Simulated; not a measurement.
Related cells compared by their work function (top / bottom face where they differ).

Cell A: a slab of Al (fcc, Fm-3m) cut along (111), 55 atoms, hexagonal cell of 8.57 Å (63.6 Å²), symmetry P3m1 within 0.02 Å, 14.1 Å thick under 16 Å of vacuum, in-plane vectors held at the crystal's; planes from bottom to top: Al9 × 6 | In; added, foreign or displaced atoms, above the top plane: In bound to 3 Al at 2.96 Å; spin state with PBE: run without spin, k-point mesh 5×5×1.
```
Al54In
1.0
    8.57134     0.00000     0.00000
    4.28567     7.42300     0.00000
    0.00000     0.00000    30.25806
Al In
54 1
Cartesian
  1.42856   0.82478   7.98637
  4.28659   0.82506   7.99607
  7.14186   0.82506   7.99607
  2.85782   3.29977   7.99607
  5.71423   3.29911   8.01062
  8.57063   3.29977   7.99607
  4.28545   5.77250   7.99607
  7.14300   5.77250   7.99607
  9.99989   5.77344   8.00868
  8.57434   1.64782  10.34950
  2.85411   1.64782  10.34950
  5.71423   1.64833  10.35111
  9.99989   4.12180  10.35039
  4.28461   4.12450  10.35111
  7.14384   4.12450  10.35111
 11.43026   6.59926  10.35039
  5.71423   6.60168  10.34950
  8.56953   6.59926  10.35039
  0.00077   0.00044  12.67621
  2.85634   0.00044  12.67621
  5.71423   0.00410  12.66655
  1.42856   2.47344  12.67621
  4.28390   2.47331  12.67336
  7.14455   2.47331  12.67336
  2.86067   4.94661  12.66655
  5.71423   4.95071  12.67336
  8.56778   4.94661  12.66655
  1.42856   0.82478  15.00899
  4.28217   0.82262  15.00572
  7.14628   0.82262  15.00572
  2.85349   3.29715  15.00572
  5.71423   3.29911  14.99539
  8.57496   3.29715  15.00572
  4.28555   5.77755  15.00572
  7.14290   5.77755  15.00572
  9.99989   5.77344  14.98582
  8.56896   1.65093  17.33722
  2.85949   1.65093  17.33722
  5.71423   1.65171  17.31069
  9.99989   4.12237  17.31435
  4.28753   4.12281  17.31069
  7.14092   4.12281  17.31069
 11.42976   6.59898  17.31435
  5.71423   6.59547  17.33722
  8.57003   6.59898  17.31435
 -0.04179  -0.02413  19.67139
  2.89890  -0.02413  19.67139
  5.71423  -0.00076  19.64897
  1.42856   2.52259  19.67139
  4.29045   2.47709  19.67782
  7.13800   2.47709  19.67782
  2.85645   4.94904  19.64897
  5.71423   4.94315  19.67782
  8.57200   4.94904  19.64897
  1.42856   0.82478  22.09984
```

Cell B: a slab of Al (fcc, Fm-3m) cut along (111), 54 atoms, hexagonal cell of 8.57 Å (63.6 Å²), symmetry P3m1 within 0.02 Å, 12.5 Å thick under 15 Å of vacuum, in-plane vectors held at the crystal's; planes from bottom to top: Al9 × 5 | Al8 | In; added, foreign or displaced atoms, above the top plane: In bound to 6 Al at 3.02 Å; spin state with PBE: run without spin, k-point mesh 5×5×1.
```yaml
crystal:
  lattice:
    - [8.57134, 0.00000, 0.00000]
    - [4.28567, 7.42300, 0.00000]
    - [0.00000, 0.00000, 27.66411]
  atoms:
    - { symbol: Al, position: [0.11084, 0.11084, 0.28879] }
    - { symbol: Al, position: [0.44476, 0.11049, 0.28906] }
    - { symbol: Al, position: [0.77832, 0.11084, 0.28879] }
    - { symbol: Al, position: [0.11049, 0.44476, 0.28906] }
    - { symbol: Al, position: [0.44476, 0.44476, 0.28906] }
    - { symbol: Al, position: [0.77780, 0.44441, 0.28911] }
    - { symbol: Al, position: [0.11084, 0.77832, 0.28879] }
    - { symbol: Al, position: [0.44441, 0.77780, 0.28911] }
    - { symbol: Al, position: [0.77780, 0.77780, 0.28911] }
    - { symbol: Al, position: [0.88935, 0.22130, 0.37372] }
    - { symbol: Al, position: [0.22193, 0.22193, 0.37369] }
    - { symbol: Al, position: [0.55613, 0.22193, 0.37369] }
    - { symbol: Al, position: [0.88806, 0.55597, 0.37384] }
    - { symbol: Al, position: [0.22193, 0.55613, 0.37369] }
    - { symbol: Al, position: [0.55597, 0.55597, 0.37384] }
    - { symbol: Al, position: [0.88935, 0.88935, 0.37372] }
    - { symbol: Al, position: [0.22130, 0.88935, 0.37372] }
    - { symbol: Al, position: [0.55597, 0.88806, 0.37384] }
    - { symbol: Al, position: [0.00000, 0.00000, 0.45737] }
    - { symbol: Al, position: [0.33356, 0.99946, 0.45749] }
    - { symbol: Al, position: [0.66698, 0.99946, 0.45749] }
    - { symbol: Al, position: [0.99946, 0.33356, 0.45749] }
    - { symbol: Al, position: [0.33333, 0.33333, 0.45716] }
    - { symbol: Al, position: [0.66698, 0.33356, 0.45749] }
    - { symbol: Al, position: [0.99946, 0.66698, 0.45749] }
    - { symbol: Al, position: [0.33356, 0.66698, 0.45749] }
    - { symbol: Al, position: [0.66667, 0.66667, 0.45733] }
    - { symbol: Al, position: [0.11176, 0.11176, 0.54148] }
    - { symbol: Al, position: [0.44452, 0.11095, 0.54163] }
    - { symbol: Al, position: [0.77649, 0.11176, 0.54148] }
    - { symbol: Al, position: [0.11095, 0.44452, 0.54163] }
    - { symbol: Al, position: [0.44452, 0.44452, 0.54163] }
    - { symbol: Al, position: [0.77750, 0.44501, 0.54144] }
    - { symbol: Al, position: [0.11176, 0.77649, 0.54148] }
    - { symbol: Al, position: [0.44501, 0.77750, 0.54144] }
    - { symbol: Al, position: [0.77750, 0.77750, 0.54144] }
    - { symbol: Al, position: [0.88866, 0.22268, 0.62422] }
    - { symbol: Al, position: [0.22389, 0.22389, 0.62692] }
    - { symbol: Al, position: [0.55222, 0.22389, 0.62692] }
    - { symbol: Al, position: [0.88961, 0.55519, 0.62531] }
    - { symbol: Al, position: [0.22389, 0.55222, 0.62692] }
    - { symbol: Al, position: [0.55519, 0.55519, 0.62531] }
    - { symbol: Al, position: [0.88866, 0.88866, 0.62422] }
    - { symbol: Al, position: [0.22268, 0.88866, 0.62422] }
    - { symbol: Al, position: [0.55519, 0.88961, 0.62531] }
    - { symbol: Al, position: [0.00000, 0.00000, 0.70872] }
    - { symbol: Al, position: [0.33262, 0.99629, 0.70949] }
    - { symbol: Al, position: [0.67109, 0.99629, 0.70949] }
    - { symbol: Al, position: [0.99629, 0.33262, 0.70949] }
    - { symbol: In, position: [0.33333, 0.33333, 0.74043] }
    - { symbol: Al, position: [0.67109, 0.33262, 0.70949] }
    - { symbol: Al, position: [0.99629, 0.67109, 0.70949] }
    - { symbol: Al, position: [0.33262, 0.67109, 0.70949] }
    - { symbol: Al, position: [0.66667, 0.66667, 0.70947] }
```

Cell C: a slab of Al (fcc, Fm-3m) cut along (111), 54 atoms, hexagonal cell of 8.57 Å (63.6 Å²), symmetry P3m1 within 0.02 Å, 11.9 Å thick under 16 Å of vacuum, in-plane vectors held at the crystal's; planes from bottom to top: Al9 × 4 | Al8In | Al9; added, foreign or displaced atoms, within the planes: In bound to 12 Al at 2.91–2.98 Å; spin state with PBE: run without spin, k-point mesh 5×5×1.
```
CELL_PARAMETERS angstrom
      8.57134     0.00000     0.00000
      4.28567     7.42300     0.00000
      0.00000     0.00000    27.66411
ATOMIC_POSITIONS crystal
  Al 0.11099 0.11117 0.28870
  Al 0.44451 0.11099 0.28873
  Al 0.77784 0.11117 0.28870
  Al 0.11080 0.44413 0.28840
  Al 0.44507 0.44413 0.28840
  Al 0.77784 0.44432 0.28870
  Al 0.11080 0.77841 0.28840
  Al 0.44451 0.77784 0.28873
  Al 0.77766 0.77784 0.28873
  Al 0.88889 0.22222 0.37322
  Al 0.22218 0.22215 0.37336
  Al 0.55568 0.22215 0.37336
  Al 0.88881 0.55551 0.37336
  Al 0.22222 0.55556 0.37311
  Al 0.55568 0.55551 0.37336
  Al 0.88881 0.88901 0.37336
  Al 0.22218 0.88901 0.37336
  Al 0.55556 0.88889 0.37374
  Al 0.99941 0.00119 0.45662
  Al 0.33358 0.99987 0.45748
  Al 0.66654 0.99987 0.45748
  Al 0.99941 0.33274 0.45662
  Al 0.33374 0.33253 0.45680
  Al 0.66786 0.33274 0.45662
  Al 0.99919 0.66707 0.45680
  Al 0.33374 0.66707 0.45680
  Al 0.66654 0.66692 0.45748
  Al 0.11109 0.11112 0.54143
  Al 0.44439 0.11123 0.54205
  Al 0.77779 0.11112 0.54143
  Al 0.10917 0.44250 0.53971
  Al 0.44833 0.44250 0.53971
  Al 0.77779 0.44443 0.54143
  Al 0.10917 0.78167 0.53971
  Al 0.44439 0.77772 0.54205
  Al 0.77789 0.77772 0.54205
  Al 0.88889 0.22222 0.62506
  Al 0.22302 0.21616 0.62643
  Al 0.56082 0.21616 0.62643
  Al 0.88283 0.55636 0.62643
  In 0.22222 0.55556 0.62891
  Al 0.56082 0.55636 0.62643
  Al 0.88283 0.89415 0.62643
  Al 0.22302 0.89415 0.62643
  Al 0.55556 0.88889 0.62687
  Al 0.99966 0.00068 0.71087
  Al 0.33264 0.00035 0.71221
  Al 0.66701 0.00035 0.71221
  Al 0.99966 0.33299 0.71087
  Al 0.33570 0.32860 0.71713
  Al 0.66734 0.33299 0.71087
  Al 0.99527 0.66903 0.71713
  Al 0.33570 0.66903 0.71713
  Al 0.66701 0.66597 0.71221
```

Cell D: a slab of Al (fcc, Fm-3m) cut along (111), 54 atoms, hexagonal cell of 8.57 Å (63.6 Å²), symmetry P3m1 within 0.02 Å, 11.8 Å thick under 16 Å of vacuum, in-plane vectors held at the crystal's; planes from bottom to top: Al9 × 3 | Al8In | Al9 × 2; added, foreign or displaced atoms, within the planes: In bound to 12 Al at 2.91–2.95 Å; spin state with PBE: run without spin, k-point mesh 5×5×1.
```yaml
crystal:
  lattice:
    - [8.57134, 0.00000, 0.00000]
    - [4.28567, 7.42300, 0.00000]
    - [0.00000, 0.00000, 27.66411]
  atoms:
    - { symbol: Al, position: [0.11111, 0.11111, 0.28772] }
    - { symbol: Al, position: [0.44433, 0.11100, 0.28823] }
    - { symbol: Al, position: [0.77800, 0.11100, 0.28823] }
    - { symbol: Al, position: [0.11100, 0.44433, 0.28823] }
    - { symbol: Al, position: [0.44444, 0.44444, 0.28799] }
    - { symbol: Al, position: [0.77800, 0.44433, 0.28823] }
    - { symbol: Al, position: [0.11100, 0.77800, 0.28823] }
    - { symbol: Al, position: [0.44433, 0.77800, 0.28823] }
    - { symbol: Al, position: [0.77778, 0.77778, 0.28918] }
    - { symbol: Al, position: [0.89038, 0.22148, 0.37247] }
    - { symbol: Al, position: [0.22148, 0.22148, 0.37247] }
    - { symbol: Al, position: [0.55592, 0.22149, 0.37277] }
    - { symbol: Al, position: [0.88890, 0.55554, 0.37365] }
    - { symbol: Al, position: [0.22149, 0.55592, 0.37277] }
    - { symbol: Al, position: [0.55592, 0.55592, 0.37277] }
    - { symbol: Al, position: [0.88890, 0.88890, 0.37365] }
    - { symbol: Al, position: [0.22148, 0.89038, 0.37247] }
    - { symbol: Al, position: [0.55554, 0.88890, 0.37365] }
    - { symbol: Al, position: [0.00044, 0.00044, 0.45707] }
    - { symbol: Al, position: [0.33245, 0.00044, 0.45707] }
    - { symbol: Al, position: [0.66661, 0.00010, 0.45760] }
    - { symbol: Al, position: [0.00044, 0.33245, 0.45707] }
    - { symbol: Al, position: [0.33043, 0.33043, 0.45495] }
    - { symbol: Al, position: [0.67247, 0.33043, 0.45495] }
    - { symbol: Al, position: [0.00010, 0.66661, 0.45760] }
    - { symbol: Al, position: [0.33043, 0.67247, 0.45495] }
    - { symbol: Al, position: [0.66661, 0.66661, 0.45760] }
    - { symbol: Al, position: [0.11111, 0.11111, 0.54206] }
    - { symbol: Al, position: [0.44492, 0.10485, 0.54247] }
    - { symbol: Al, position: [0.78356, 0.10485, 0.54247] }
    - { symbol: Al, position: [0.10485, 0.44492, 0.54247] }
    - { symbol: In, position: [0.44444, 0.44444, 0.54196] }
    - { symbol: Al, position: [0.78356, 0.44492, 0.54247] }
    - { symbol: Al, position: [0.10485, 0.78356, 0.54247] }
    - { symbol: Al, position: [0.44492, 0.78356, 0.54247] }
    - { symbol: Al, position: [0.77778, 0.77778, 0.54259] }
    - { symbol: Al, position: [0.88853, 0.22240, 0.62617] }
    - { symbol: Al, position: [0.22240, 0.22240, 0.62617] }
    - { symbol: Al, position: [0.55848, 0.21638, 0.62918] }
    - { symbol: Al, position: [0.88845, 0.55643, 0.62730] }
    - { symbol: Al, position: [0.21638, 0.55848, 0.62918] }
    - { symbol: Al, position: [0.55848, 0.55848, 0.62918] }
    - { symbol: Al, position: [0.88845, 0.88845, 0.62730] }
    - { symbol: Al, position: [0.22240, 0.88853, 0.62617] }
    - { symbol: Al, position: [0.55643, 0.88845, 0.62730] }
    - { symbol: Al, position: [0.00027, 0.00027, 0.71117] }
    - { symbol: Al, position: [0.33280, 0.00027, 0.71117] }
    - { symbol: Al, position: [0.66699, 0.99934, 0.71304] }
    - { symbol: Al, position: [0.00027, 0.33280, 0.71117] }
    - { symbol: Al, position: [0.33297, 0.33297, 0.71275] }
    - { symbol: Al, position: [0.66740, 0.33297, 0.71275] }
    - { symbol: Al, position: [0.99934, 0.66699, 0.71304] }
    - { symbol: Al, position: [0.33297, 0.66740, 0.71275] }
    - { symbol: Al, position: [0.66699, 0.66699, 0.71304] }
```

All numbers come from an electronic-structure code, plane waves with PAW, its PAW set soft_1, cutoff 420 eV, 500 eV for r2SCAN. The structures are at rest with PBE, within the held lattices; other levels are single points on them. Neutral cells; Fermi-Dirac smearing of at most 0.10 eV in the solids, energies taken to zero width. The lattices are those relaxed with PBE, so at other levels the solids can be strained, which adds to the spread. Larger cells are relaxed from a start prepared with the learned potential CHGNet, on a coarser mesh till forces fall under 0.03 eV/Å, which some starts already meet. The structures are the rest points that the relaxations reached, not proven lowest. The runs are scalar-relativistic, without spin-orbit coupling. No correction for cell size. A dispersion term ran beside these levels; it doesn't touch the electrons. Vacuum level less Fermi level; the slabs are metallic.

Give the work function (top / bottom face where they differ) (eV) at the level r2SCAN for cells B, C and D.


```
system       r2SCAN
------  -----------
B       4.02 / 4.09
C              4.06
D              4.08
```

With r2SCAN the top face's value is, among these three, lowest for B and highest for D.

How do the other levels compare?


```csv
cell,PBE
A,3.96 / 4.05
B,3.96 / 4.04
C,4.01
D,4.03
```

With PBE the top face's value is lowest for A and B and highest for D.
